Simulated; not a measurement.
The starting structures come from a database of crystals and need not be the phases stable at ambient conditions.

# Evanescent states of CdGeO₃ (R-3, not sure to be the ambient phase, 10 atoms a cell, 11.9 Å³ an atom, -8 GPa at this level) along the normal of (001)

Level of theory: r2SCAN (plane waves, PAW).

The gap is the functional's own, uncorrected, and κ follows it; spin-orbit coupling is left out.

Energies count from the valence-band top; κ is the least over a 12×12 mesh across the current.

| E (eV) | κ (1/Å) | where |
|---|---|---|
| 0.06 | 0.140 | Γ |
| 0.17 | 0.151 | Γ |
| 0.28 | 0.159 | Γ |
| 0.39 | 0.166 | Γ |
| 0.49 | ___ | Γ |
| 0.60 | ___ | Γ |
| 0.71 | ___ | Γ |
| 0.82 | ___ | Γ |
| 0.94 | ___ | Γ |
| 1.04 | ___ | Γ |
| 1.16 | ___ | Γ |
| 1.26 | ___ | Γ |
| 1.38 | ___ | Γ |
| 1.49 | ___ | Γ |
| 1.59 | 0.126 | Γ |
| 1.71 | 0.108 | Γ |
| 1.81 | 0.083 | Γ |
| 1.93 | 0.042 | Γ |

Problem. Fill in the missing entries.

Solution. 
- 0.49, κ (1/Å): 0.170
- 0.60, κ (1/Å): 0.173
- 0.71, κ (1/Å): 0.174
- 0.82, κ (1/Å): 0.174
- 0.94, κ (1/Å): 0.173
- 1.04, κ (1/Å): 0.170
- 1.16, κ (1/Å): 0.165
- 1.26, κ (1/Å): 0.158
- 1.38, κ (1/Å): 0.150
- 1.49, κ (1/Å): 0.139
